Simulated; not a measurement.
Unnamed-code run on a (110) slab of CsCl (cut from the rocksalt form, space group no. 225, not from the ambient caesium chloride structure; 8 atoms in the cell): self-consistent single point.

Method of the run: LDA (PW92), default PAW files made with PBE (plane waves; the unnamed code).

The change in words: vacuum of 8 angstrom (first run: 14 Å). Reference geometry:
```
CELL_PARAMETERS angstrom
      6.99206     0.00000     0.00000
      0.00000     4.94413     0.00000
      0.00000     0.00000    21.41619
ATOMIC_POSITIONS crystal
  Cl 0.00000 0.75000 0.32686
  Cl 0.50000 0.25000 0.44229
  Cl 0.00000 0.75000 0.55771
  Cl 0.50000 0.25000 0.67314
  Cs 0.00000 0.25000 0.44229
  Cs 0.50000 0.75000 0.32686
  Cs 0.00000 0.25000 0.67314
  Cs 0.50000 0.75000 0.55771
```

Reference input (self-consistent single point, DFT, LDA (PW92), plane waves, default PAW files made with PBE): basis.ecutwfc = 420 eV; kpoints.mp_grid.grid = 3 5 1; hamiltonian.xc = lda; hamiltonian.pseudopotentials = {kind: paw} (the program's default PAW files); scf.occupations.method = fermi_dirac; scf.occupations.width = 0.05 eV. This run's input differs from it in these lines:

Unnamed-code input:
```diff
@@ -4,12 +4,12 @@
     - [0.000000, 4.944133, 0.000000]
-    - [0.000000, 0.000000, 21.416192]
+    - [0.000000, 0.000000, 15.416170]
   atoms:
-    - { symbol: Cl, position: [0.000000, 0.750000, 0.326856] }
-    - { symbol: Cl, position: [0.500000, 0.250000, 0.442287] }
-    - { symbol: Cl, position: [0.000000, 0.750000, 0.557713] }
-    - { symbol: Cl, position: [0.500000, 0.250000, 0.673144] }
-    - { symbol: Cs, position: [0.000000, 0.250000, 0.442287] }
-    - { symbol: Cs, position: [0.500000, 0.750000, 0.326856] }
-    - { symbol: Cs, position: [0.000000, 0.250000, 0.673144] }
-    - { symbol: Cs, position: [0.500000, 0.750000, 0.557713] }
+    - { symbol: Cl, position: [0.000000, 0.750000, 0.259468] }
+    - { symbol: Cl, position: [0.500000, 0.250000, 0.419825] }
+    - { symbol: Cl, position: [0.000000, 0.750000, 0.580175] }
+    - { symbol: Cl, position: [0.500000, 0.250000, 0.740532] }
+    - { symbol: Cs, position: [0.000000, 0.250000, 0.419825] }
+    - { symbol: Cs, position: [0.500000, 0.750000, 0.259468] }
+    - { symbol: Cs, position: [0.000000, 0.250000, 0.740532] }
+    - { symbol: Cs, position: [0.500000, 0.750000, 0.580175] }
 basis:
```

The program printed (abridged):

```
SCF iter   1: F=—  HF=-26210.330563 eV  |F-HF|=—  |Δ(HF+E_count)|=         —  Δρ=3.73e-3  dr2=1.21e-1  ethr=1.77e-3  ⟨swp⟩=13.3  Hψ=1400  notcnv=0
all-band conjugate gradients solve this SCF's bands
preconditioner: auto → Resta (q_TF=auto, 1.916 Å⁻¹)
SCF iter   2: F=—  HF=-26210.297150 eV  |F-HF|=—  |Δ(HF+E_count)|=   3.34e-2  Δρ=1.76e-3  dr2=1.51e-2  ethr=1.89e-4  ⟨swp⟩=3.2  Hψ=493  notcnv=0  defer=13
   [... lines left out ...]
SCF iter   4: F=—  HF=-26210.293506 eV  |F-HF|=—  |Δ(HF+E_count)|=   2.44e-4  Δρ=8.77e-5  dr2=4.97e-5  ethr=2.77e-6  ⟨swp⟩=2.2  Hψ=324  notcnv=0  defer=13
SCF iter   5: F=—  HF=-26210.293707 eV  |F-HF|=—  |Δ(HF+E_count)|=   2.01e-4  Δρ=2.61e-5  dr2=4.37e-6  ethr=7.77e-8  ⟨swp⟩=2.0  Hψ=431  notcnv=0  defer=13
SCF iter   6: F=—  HF=-26210.293707 eV  |F-HF|=—  |Δ(HF+E_count)|=   6.30e-8  Δρ=6.79e-6  dr2=3.23e-7  ethr=6.82e-9  ⟨swp⟩=2.0  Hψ=395  notcnv=0  defer=13
SCF iter   7: F=-26210.293707 eV  HF=-26210.293707 eV  |F-HF|=1.88e-9  |Δ(HF+E_count)|=   1.10e-7  Δρ=1.19e-6  dr2=1.48e-8  ethr=1.56e-10  ⟨swp⟩=12.8  Hψ=1233  notcnv=0
SCF 1 converged in 7 iterations: F = -26210.293707 eV  dr2 = 1.48e-8
Free energy (F): -26210.293707 eV
Internal energy: -26210.293707 eV  (E = F + TS)
E sigma→0 (E₀):  -26210.293707 eV
Fermi energy:    0.880725 eV
--- Forces (eV/Å), atoms counted from 1 ---
  atom   1  Cl     0.00000000     0.00000000     0.28504501
  atom   2  Cl     0.00000000     0.00000000    -0.18724799
  atom   3  Cl     0.00000000     0.00000000     0.18724799
  atom   4  Cl     0.00000000     0.00000000    -0.28504501
  atom   5  Cs     0.00000000     0.00000000    -0.16045957
  atom   6  Cs     0.00000000     0.00000000     0.30946467
  atom   7  Cs     0.00000000     0.00000000    -0.30946467
  atom   8  Cs     0.00000000     0.00000000     0.16045957
--- Stress (GPa, compression-positive) ---
       -1.815826       0.000000       0.000000
        0.000000      -0.787590       0.000000
        0.000000       0.000000      -1.105262
  P = ⅓ Tr σ = -1.2362 GPa (-12.362 kbar)
  The stress holds the Pulay correction. Without it, at fixed plane waves, as pw.x and ABINIT print it: P = -1.2368 GPa
```

The run converged in 7 iterations. Against the reference run the free energy falls by 1.1 meV/atom, the largest force moves little (0.315 to 0.309 eV/Å) and the gap on the mesh goes from 3.921 to 3.855 eV.

The starting cell comes from a database of computed structures (which also holds hypothetical and non-ambient phases and stackings), without a prior relaxation at this level. The slab is cut from that crystal, and its faces are unrelaxed. Its lattice was rescaled by up to half a per cent. Spin polarisation is off, as suits this closed-shell ionic insulator; a gap of a slab can lie between surface states.
